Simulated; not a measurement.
## Input and output of a self-consistent single point for AlN (R3m, 2 atoms in the cell) (unnamed code)

Method of the run: PBEsol, default PAW files made with PBE (plane waves; the unnamed code).

Input:

Unnamed-code input:
```yaml
# AlN
crystal:
  lattice:
    - [0.000000, 2.200950, 2.200950]
    - [2.200950, 0.000000, 2.200950]
    - [2.200950, 2.200950, 0.000000]
  atoms:
    - { symbol: Al, position: [0.006558, 0.006558, 0.006558] }
    - { symbol: N, position: [0.250000, 0.250000, 0.250000] }
basis:
  ecutwfc: 420.0
kpoints:
  mp_grid: { grid: [10, 10, 10] }
hamiltonian:
  xc: pbesol
  pseudopotentials: { kind: paw }
scf:
  occupations: { method: fermi_dirac, width: 0.05 }
output:
  forces: true
  eigenvalues: true
  stress: true
```

Output (repeated stretches shortened):

```
WARN dft: RAYON_NUM_THREADS=1 ignored (pool sized by the plan → 1); use --threads N
Pseudopotentials: kind: paw
Pseudopotential: Al, paw, valence charge 3
Pseudopotential: N, paw, valence charge 5
Crystal: 2 atoms, lattice volume = 21.324 Å³
Basis set: ecut = 420 eV, 411 PW (Γ), exchange–correlation on 48×48×48 points (8 copies of the dense FFT grid, shifted against one another)
Bands: 8, of which v1, the nominal top of the filled ones, is band 4 counted from 1 (3 counted from 0)
Symmetry: 6 space group operations
Space group: R3m (ITA 160), of the structure as read, at distance tolerance 2.8e-5 Å
k-points: 116 of 1000 (time reversal used)
PAW frozen core: Al, regenerated for the run's functional, and the local potential with it
PAW frozen core: N, regenerated for the run's functional, and the local potential with it
Initial density: superposition of atomic densities (neutral atoms: chi_scale 0, normalization atom), corrected by the library's trained network
Initial wavefunctions: pseudopotential atomic-orbital guess
Eigensolver: davidson
Functional: x = pbesol(κ = 0.804, μ = 0.12345679012345678), c = pbesol(β = 0.046)
SCF iter   1: F=—  HF=-905.898139 eV  |F-HF|=—  |Δ(HF+E_count)|=         —  Δρ=9.85e-3  dr2=2.23e-2  ethr=1.77e-3  ⟨swp⟩=4.7  Hψ=6824  notcnv=0
all-band conjugate gradients solve this SCF's bands
preconditioner: auto → none
SCF iter   2: F=—  HF=-905.892709 eV  |F-HF|=—  |Δ(HF+E_count)|=   5.43e-3  Δρ=4.33e-3  dr2=3.17e-3  ethr=2.79e-4  ⟨swp⟩=2.7  Hψ=2585  notcnv=0
SCF iter   3: F=—  HF=-905.891739 eV  |F-HF|=—  |Δ(HF+E_count)|=   9.71e-4  Δρ=6.06e-4  dr2=4.51e-5  ethr=3.96e-5  ⟨swp⟩=2.5  Hψ=1487  notcnv=0
SCF iter   4: F=—  HF=-905.891752 eV  |F-HF|=—  |Δ(HF+E_count)|=   1.35e-5  Δρ=5.73e-5  dr2=2.43e-7  ethr=5.63e-7  ⟨swp⟩=2.0  Hψ=1256  notcnv=0
iter 5 did not close the SCF: its close was put off for the readings that it lacked (scf_convergence_deferred on its scf_iter line)
SCF iter   5: F=-905.891752 eV  HF=-905.891752 eV  |F-HF|=9.79e-10  |Δ(HF+E_count)|=   1.18e-7  Δρ=5.26e-6  dr2=2.40e-9  ethr=3.04e-9  ⟨swp⟩=2.5  Hψ=1388  notcnv=0
SCF iter   6: F=-905.891752 eV  HF=-905.891752 eV  |F-HF|=1.36e-11  |Δ(HF+E_count)|=   1.35e-9  Δρ=6.36e-7  dr2=3.84e-11  ethr=3.00e-11  ⟨swp⟩=1.0  Hψ=2808  notcnv=0
SCF 1 converged in 6 iterations: F = -905.891752 eV  dr2 = 3.84e-11
SCF converged after 6 iterations
Free energy (F): -905.891752 eV
Harris-Foulkes:  -905.891752 eV  (|F-HF|=1.36e-11)
Internal energy: -905.891752 eV  (E = F + TS)
E sigma→0 (E₀):  -905.891752 eV
Fermi energy:    8.294717 eV
--- Per-component energies (eV) ---
  E_band       = 12.945684
  E_kinetic    = 157.840815
  E_local      = -223.895805  (includes V_loc(G=0)·N_el)
  E_nonlocal   = 55.547952
  E_hartree    = 76.856381
  E_xc         = -100.393324
  E_vxc        = -107.080562  (∫ρ·V_xc dr)
  E_paw        = -577.633968  (= ΣΔE_a)
  E_vpaw       = -23.179554  (= ΣTr[D̂ρ^β])
  E_aug_tail   = 0.000093  (compensation charges beyond the density's cutoff)
  E_ewald      = -294.261134
  E_core_change = 0.047238  (= ΣΔE_core)
  E_smearing   = -0.000000  (= −TS)
  E_closure    = 0.000000  (closes the sum)
  Σ components = -905.891752   (vs F -905.891752, Δ=0.00e0)
--- Forces (eV/Å), atoms counted from 1 ---
  atom   1  Al    -0.44221534    -0.44221534    -0.44221534
  atom   2  N      0.44221819     0.44221819     0.44221819
  max |Σ_I F_I| component: 2.85e-6 eV/Å
--- Stress (GPa, compression-positive) ---
       -2.900614       1.972280       1.972280
        1.972280      -2.900614       1.972280
        1.972280       1.972280      -2.900614
  P = ⅓ Tr σ = -2.9006 GPa (-29.006 kbar)
  The stress holds the Pulay correction. Without it, at fixed plane waves, as pw.x and ABINIT print it: P = -3.4175 GPa
--- Band table (eV; the first three rows and the last of 116) ---
  k-point 0: bands = ["-8.1849", "6.4788", "6.7062", "6.7062", "10.5420", "18.8646", "18.8646", "18.8999"]
  k-point 1: bands = ["-8.0413", "5.8409", "6.4633", "6.6536", "11.2238", "18.4598", "18.9737", "19.0538"]
  k-point 2: bands = ["-7.6326", "4.2416", "6.3323", "6.5226", "12.3548", "17.6758", "18.8622", "19.0065"]
  k-point 115: bands = ["-6.1616", "0.7532", "6.2219", "6.2219", "13.6597", "16.1795", "17.5542", "17.5542"]
```

The run converged in 6 iterations.

The starting cell has typed, rounded lattice constants, without a prior relaxation at this level. Its lattice was rescaled by up to half a per cent. One atom was moved a little off its site on purpose. The unnamed code's pressure includes its estimate of the finite-basis (Pulay) stress. Without the estimate this run gives -3.42 GPa.
